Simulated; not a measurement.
Defect migration in fcc Cu: Ag-vacancy pair (Ag on one host Cu site, one Cu site vacant), neutral cell. All values below come from PBE, PAW (plane waves to 420 eV).

Settings: 32 host sites, the relaxed PBE lattice, a 3×3×3 k-point mesh shifted by half a step, smearing 0.10 eV, spin-restricted, no image-charge correction. Energies are static. Forms of the defect that were not tried may lie lower.

Barriers: single points on a 5×5×5 k-point mesh shifted by half a step at the bands' geometries.

Relaxed starting cell (atoms counted from 1):

```
CELL_PARAMETERS angstrom
      7.26000     0.00000     0.00000
      0.00000     7.26000     0.00000
      0.00000     0.00000     7.26000
ATOMIC_POSITIONS crystal
  Ag 0.99960 0.01372 0.01624
  Cu 0.99954 0.00313 0.49831
  Cu 0.99961 0.49614 0.00519
  Cu 0.99945 0.49664 0.49927
  Cu 0.49946 0.00017 0.00259
  Cu 0.49961 0.00043 0.50514
  Cu 0.49955 0.50273 0.00300
  Cu 0.49964 0.49973 0.50194
  Cu 0.99948 0.25532 0.74742
  Cu 0.99957 0.74497 0.25780
  Cu 0.99957 0.74848 0.75071
  Cu 0.49952 0.25234 0.25459
  Cu 0.49961 0.25169 0.74960
  Cu 0.49947 0.74710 0.25406
  Cu 0.49953 0.75002 0.75245
  Cu 0.25811 0.00053 0.25990
  Cu 0.25128 0.00143 0.74917
  Cu 0.24665 0.49696 0.25346
  Cu 0.24903 0.50082 0.75128
  Cu 0.74090 0.00028 0.25967
  Cu 0.74785 0.00146 0.74917
  Cu 0.75237 0.49713 0.25325
  Cu 0.75009 0.50080 0.75133
  Cu 0.25806 0.25740 0.00254
  Cu 0.24715 0.25097 0.50001
  Cu 0.25130 0.74674 0.00404
  Cu 0.24895 0.74888 0.50301
  Cu 0.74098 0.25731 0.00252
  Cu 0.75202 0.25096 0.49966
  Cu 0.74780 0.74681 0.00393
  Cu 0.75016 0.74894 0.50303
```

End state 1 differs by these moves (Å; atoms that move under 0.08 Å are left out):

| atom | element | Δx | Δy | Δz |
|---|---|---|---|---|
| 1 | Ag | 0.00 | 1.61 | 1.61 |
| 2 | Cu | 0.00 | -0.06 | 0.07 |
| 3 | Cu | 0.00 | 0.06 | -0.06 |
| 9 | Cu | 0.00 | -0.06 | 0.06 |
| 10 | Cu | 0.00 | 0.07 | -0.06 |
| 16 | Cu | 0.00 | -0.06 | -0.06 |

**Question.** Give the forward and backward barriers to end state 1 at the level PBE, PAW.

**Answer.** forward 0.60 eV, backward 0.60 eV; at the saddle point atom 1 has neighbours 4 Cu at 2.47, 4 Cu at 2.83 Å. The saddle point's order was not checked, and it lies on a symmetry element of the cell, where a band can be held.

End state 2 differs by these moves (Å; atoms that move under 0.08 Å are left out):

```json
[
 {"atom": "1", "element": "Ag", "Δx": "-0.02", "Δy": "-0.10", "Δz": "-0.09"},
 {"atom": "22", "element": "Cu", "Δx": "1.75", "Δy": "-1.72", "Δz": "0.03"}
]
```

**Question.** Estimate the forward and backward barriers to end state 2 that PBE, PAW returns for this input.

**Answer.** forward 0.73 eV, backward 0.62 eV; at the saddle point atom 22 has neighbours 4 Cu at 2.37, Cu at 2.75, Cu at 2.77, Cu at 2.81, Cu at 2.84 Å. The saddle point's order was not checked.

End state 3 differs by these moves (Å; atoms that move under 0.08 Å are left out):

| atom | element | Δx | Δy | Δz |
|---|---|---|---|---|
| 1 | Ag | 0.00 | -0.09 | -0.09 |
| 4 | Cu | 0.00 | -1.71 | -1.71 |

**Question.** What is the computed forward and backward barriers to end state 3 (PBE, PAW)?

**Answer.** forward 0.74 eV, backward 0.65 eV; at the saddle point atom 4 has neighbours 4 Cu at 2.36, 2 Cu at 2.74, 2 Cu at 2.79 Å. The saddle point's order was not checked, and it lies on a symmetry element of the cell, where a band can be held.

End state 4 differs by these moves (Å; atoms that move under 0.08 Å are left out):

| atom | element | Δx | Δy | Δz |
|---|---|---|---|---|
| 1 | Ag | 0.00 | -0.10 | -0.10 |
| 3 | Cu | 0.00 | -1.72 | 1.82 |

**Question.** Give the forward and backward barriers to end state 4 at the level PBE, PAW.

**Answer.** forward 0.77 eV, backward 0.61 eV; at the saddle point atom 3 has neighbours Ag at 2.76; 2 Cu at 2.36, 2 Cu at 2.40, Cu at 2.73, Cu at 2.76, Cu at 2.89 Å. The saddle point's order was not checked, and it lies on a symmetry element of the cell, where a band can be held.
